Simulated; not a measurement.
```yaml
crystal:
  lattice:
    - [11.24626, 0.00015, 0.00035]
    - [0.00015, 11.24560, -0.00008]
    - [0.00035, -0.00008, 11.24131]
  atoms:
    - { symbol: Ga, position: [0.49923, 0.00589, 0.00003] }
    - { symbol: Ga, position: [0.74737, 0.24679, 0.00333] }
    - { symbol: Ga, position: [0.74452, 0.00005, 0.25010] }
    - { symbol: Ga, position: [0.00262, 0.00276, 0.00290] }
    - { symbol: Ga, position: [0.25081, 0.24457, 0.99965] }
    - { symbol: Ga, position: [0.49894, 0.50597, 0.99973] }
    - { symbol: Ga, position: [0.75100, 0.74379, 0.99936] }
    - { symbol: Ga, position: [0.24458, 0.99891, 0.25126] }
    - { symbol: Ga, position: [0.50548, 0.25050, 0.25063] }
    - { symbol: Ga, position: [0.74450, 0.49995, 0.25082] }
    - { symbol: Ga, position: [0.50570, 0.99975, 0.49954] }
    - { symbol: Ga, position: [0.74820, 0.25391, 0.50306] }
    - { symbol: Ga, position: [0.75107, 0.99904, 0.74315] }
    - { symbol: Ga, position: [0.99961, 0.50618, 0.99978] }
    - { symbol: Ga, position: [0.25034, 0.74404, 0.00026] }
    - { symbol: Ga, position: [0.00550, 0.25056, 0.25079] }
    - { symbol: Ga, position: [0.24344, 0.49898, 0.25011] }
    - { symbol: Ga, position: [0.50611, 0.75108, 0.25036] }
    - { symbol: Ga, position: [0.00248, 0.99639, 0.50310] }
    - { symbol: Ga, position: [0.24383, 0.25003, 0.49962] }
    - { symbol: Ga, position: [0.50279, 0.49603, 0.49660] }
    - { symbol: Ga, position: [0.75134, 0.75707, 0.49940] }
    - { symbol: Ga, position: [0.24991, 0.00650, 0.74983] }
    - { symbol: Ga, position: [0.49971, 0.24387, 0.74986] }
    - { symbol: Ga, position: [0.75783, 0.49893, 0.74991] }
    - { symbol: Ga, position: [0.00590, 0.74997, 0.25064] }
    - { symbol: Ga, position: [0.00204, 0.49653, 0.50277] }
    - { symbol: Ga, position: [0.24363, 0.75038, 0.50015] }
    - { symbol: Ga, position: [0.99954, 0.25053, 0.74314] }
    - { symbol: Ga, position: [0.25038, 0.50645, 0.75000] }
    - { symbol: Ga, position: [0.49570, 0.74692, 0.75352] }
    - { symbol: Ga, position: [0.99586, 0.74778, 0.74665] }
    - { symbol: P, position: [0.62390, 0.12492, 0.12609] }
    - { symbol: As, position: [0.87520, 0.37593, 0.12594] }
    - { symbol: As, position: [0.87512, 0.12497, 0.37675] }
    - { symbol: P, position: [0.12610, 0.12506, 0.12625] }
    - { symbol: As, position: [0.37494, 0.37504, 0.12521] }
    - { symbol: P, position: [0.62507, 0.62505, 0.12501] }
    - { symbol: As, position: [0.87499, 0.87401, 0.12591] }
    - { symbol: As, position: [0.37492, 0.12503, 0.37521] }
    - { symbol: P, position: [0.62625, 0.37393, 0.37510] }
    - { symbol: As, position: [0.87587, 0.62492, 0.37589] }
    - { symbol: P, position: [0.62622, 0.12506, 0.62386] }
    - { symbol: P, position: [0.87605, 0.37497, 0.62381] }
    - { symbol: As, position: [0.87508, 0.12499, 0.87306] }
    - { symbol: P, position: [0.12485, 0.62491, 0.12515] }
    - { symbol: As, position: [0.37493, 0.87498, 0.12521] }
    - { symbol: P, position: [0.12382, 0.37505, 0.37616] }
    - { symbol: As, position: [0.37401, 0.62512, 0.37411] }
    - { symbol: P, position: [0.62613, 0.87605, 0.37508] }
    - { symbol: P, position: [0.12387, 0.12491, 0.62386] }
    - { symbol: As, position: [0.37393, 0.37409, 0.62511] }
    - { symbol: As, position: [0.62701, 0.62502, 0.62495] }
    - { symbol: P, position: [0.87614, 0.87497, 0.62390] }
    - { symbol: P, position: [0.37496, 0.12504, 0.87483] }
    - { symbol: As, position: [0.62498, 0.37517, 0.87482] }
    - { symbol: P, position: [0.87613, 0.62500, 0.87380] }
    - { symbol: P, position: [0.12390, 0.87492, 0.37615] }
    - { symbol: P, position: [0.12283, 0.62500, 0.62496] }
    - { symbol: As, position: [0.37399, 0.87596, 0.62478] }
    - { symbol: As, position: [0.12491, 0.37574, 0.87410] }
    - { symbol: P, position: [0.37375, 0.62492, 0.87598] }
    - { symbol: As, position: [0.62522, 0.87513, 0.87499] }
    - { symbol: As, position: [0.12499, 0.87405, 0.87394] }
```

The mixing enthalpy is taken against the end members in the zinc blende type, relaxed in the same cell and mesh.

Computed with PBE (plane waves to 420 eV, PAW). No spin–orbit coupling; PBE gaps are too small against experiment. Its k-point mesh 2×2×2 shifted by 0.5, 0.5, 0.5, Fermi–Dirac width 0.01 eV.

Problem. Give the composition and order of this alloy cell, and its volume, bond lengths, mixing enthalpy and gap.

Solution. A 64-atom cell of Ga(P,As) started in the zinc blende structure, site fractions P 0.500, As 0.500, short-range order -0.25 among the nearest mixed sites of the first mixed sublattice (0 is random, a negative value favours unlike neighbours), space group P1 at the end.
| Item | Result |
|---|---|
| volume per atom | 22.21 Å³ |
| As–Ga bonds (within 1.22 times the sum of covalent radii) | 2.473 Å on average, from 2.463 to 2.485 (64) |
| Ga–P bonds (within 1.22 times the sum of covalent radii) | 2.398 Å on average, from 2.379 to 2.414 (64) |
| mixing enthalpy per site of the mixed sublattice | 12 meV |
| departure of the mean lattice parameter from Vegard's line | under 0.15 %, inside the noise of the relaxations |
| PBE gap over the mesh and listed points off it | 0.84 eV |
